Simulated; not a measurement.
Data:

```
CELL_PARAMETERS angstrom
      0.11423     3.12035     3.12035
      3.12035     0.11423     3.12035
      3.12035     3.12035     0.11423
ATOMIC_POSITIONS crystal
  Pb 0.00000 0.00000 0.00000
  Se 0.50000 0.50000 0.50000
```

The numbers are results of PBEsol with spin-orbit coupling, rigid bands (plane waves, PAW), not measurements. Condition of this run: uniaxial stress along [111] of -2 GPa (compression positive) (the target of the relaxation). How the cell was made: cell and atoms relaxed with PBEsol, then loaded as said.

Q: Is this a good metal at this level?

A: No, at most a poor one. No gap shows at this level, but r2SCAN without spin-orbit coupling opens one on the same cell. That test changed two things at once, so it doesn't tell whether the functional or the spin-orbit coupling closes the gap. N(E_F) = 0.038 states/eV a cell at 300 K and the Drude plasma energy along x, y and z is 0.40 eV, against 9 to 13 eV for Cu, Ag and Al at such levels. Both small values are rough: they come from a 12×12×12 k-mesh, and every second point of it alone shows a gap.
